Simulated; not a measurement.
For SiNi2 (P6₃/mmc, No. 194, 6 atoms in the cell; start mp-507; a measured phase of this formula has another space group), PBE (PAW) gives:

```
Property              Result
-------------------  -------
lattice parameter a  3.912 Å
lattice parameter c  4.991 Å
```

### Question
What does PBE-D4 (plane waves, PAW) give for the same quantities?

### Answer

- lattice constant a: 3.875 Å (falls by 0.9 %)
- lattice parameter c: 4.924 Å (shrinks by 1.3 %)

Changes are worked out from the printed values.

Unless a cell is named, each level is at its own relaxed cell (PBE 11.02, PBE-D4 10.67 Å³/atom).

The crystal itself was run without spin with PBE, PBE-D4; a magnetic state was not tried in these runs.

Caveats: the relaxation could not lower the start's symmetry, so the cell can be a saddle point above a distorted one (PBE, PBE-D4). The program's density-functional and Hartree–Fock values are scalar-relativistic unless marked +SOC, with PAW data made under PBE.

A start named mp-… is a Materials Project structure, which need not be a measured phase.
